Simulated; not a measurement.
**A computed series for Be2C: pressure series**

The reference is Be₂C (space group Fm-3m, No. 225).

```yaml
crystal:
  lattice:
    - [0.00000, 2.16420, 2.16420]
    - [2.16420, 0.00000, 2.16420]
    - [2.16420, 2.16420, 0.00000]
  atoms:
    - { symbol: Be, position: [0.75000, 0.75000, 0.75000] }
    - { symbol: Be, position: [0.25000, 0.25000, 0.25000] }
    - { symbol: C, position: [0.00000, 0.00000, 0.00000] }
```

Cell and atoms are relaxed at each pressure.

Calculations: plane-wave PAW DFT at the PBE level (unnamed code 420 eV), no SOC.

```csv
change,lattice parameter a,smallest direct gap,band gap
base,432.8 pm,4.14 eV,1.17 eV
pressure −2 GPa,434.3 pm,4.12 eV,1.17 eV
pressure −1 GPa,?,4.13 eV,1.17 eV
pressure 0.3 GPa,432.6 pm,4.14 eV,1.17 eV
pressure 0.7 GPa,432.4 pm,4.14 eV,1.17 eV
pressure 1.5 GPa,431.8 pm,4.15 eV,1.17 eV
pressure 3 GPa,430.8 pm,4.16 eV,1.18 eV
pressure 5 GPa,429.4 pm,4.18 eV,1.18 eV
pressure 7.5 GPa,427.8 pm,4.20 eV,1.19 eV
pressure 10 GPa,426.3 pm,4.22 eV,1.19 eV
```

Question: Some entries are withheld; estimate them.

Answer: 
- pressure −1 GPa, lattice parameter a: 433.6 pm

Load acts through the strain it causes; cell and atoms are relaxed under it. Stability against distortions was not tested. No other phases were tried under pressure.
